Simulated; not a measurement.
The reference is AlAs in the wurtzite structure (space group P6_3mc, No. 186; a = 4.0033 Å, c = 6.5805 Å; a model cell, its experimental status unchecked).

Perturbation: a hydrostatic pressure of 45 GPa.

Levels (PAW, earlier PAW set): PBEsol (420 eV, scalar-relativistic without spin-orbit coupling); PBEsol+SOC (420 eV, noncollinear with spin-orbit coupling).

The geometry is relaxed with PBEsol.

| Item | Value |
|---|---|
| PBEsol lowest conduction level above the VBM at special points | K 0.94 eV; M 1.34 eV; L 1.76 eV; H 2.88 eV |
| PBEsol valence-band top at Γ | 0.00, 0.00, -0.48 eV |
| PBEsol width of the top valence band | 3.73 eV |

### Question
Predict the lowest conduction level above the VBM at special points, valence-band top at Γ and width of the top valence band from PBEsol+SOC.

### Answer
The lowest conduction level above the VBM at special points goes from K 0.94 eV; M 1.34 eV; L 1.76 eV; H 2.88 eV to K 0.82 eV; M 1.22 eV; L 1.64 eV; H 2.75 eV; the valence-band top at Γ (three highest Kramers pairs, from the VBM) becomes 0.00, -0.18, -0.66 eV (PBEsol: 0.00, 0.00, -0.48 eV); the width of the top valence band increases by 0.09 eV, from 3.73 eV to 3.82 eV.

Single points use the geometry relaxed with PBEsol. Differences between runs with and without spin-orbit coupling are approximate. The levels and masses belong to the bands next to the band gap. Load acts through the strain it causes; cell and atoms are relaxed under it. No phonon test of stability was made. Competing high-pressure phases were not computed. This is not the structure that AlAs has at room temperature and ambient pressure.
